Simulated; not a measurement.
**NaI, response to strain**

Base system: NaI in the rock salt structure (space group Fm-3m, No. 225).

```yaml
crystal:
  lattice:
    - [0.00000, 3.26405, 3.26405]
    - [3.26405, 0.00000, 3.26405]
    - [3.26405, 3.26405, 0.00000]
  atoms:
    - { symbol: Na, position: [0.00000, 0.00000, 0.00000] }
    - { symbol: I, position: [0.50000, 0.50000, 0.50000] }
```

Cartesian axes are those of the cell as printed.

Strains are applied to the cell and any free atomic positions relax; under biaxial strain the out-of-plane vector relaxes too.

Computed with an electronic-structure code, PBE, PAW, cutoff 420 eV, no spin-orbit coupling.

```csv
"biaxial strain, plane normal [001], relaxed out of plane (%)",band gap (eV)
0,3.58
0.5,3.56
1,?
1.5,3.51
2,3.49
2.5,3.47
3,3.45
```

Q: Fit E_g = E₀ + Dε (ε in %) to the rows shown and predict the withheld row.

A: Least squares on the printed values gives E₀ = 3.58 eV, D = -44.0 meV per % of strain (largest residual 0.00 eV); this predicts 3.54 eV, and the run gives 3.53 eV, in agreement.

With I present, leaving out spin-orbit coupling can change the band edges. Stability against distortions was not tested.
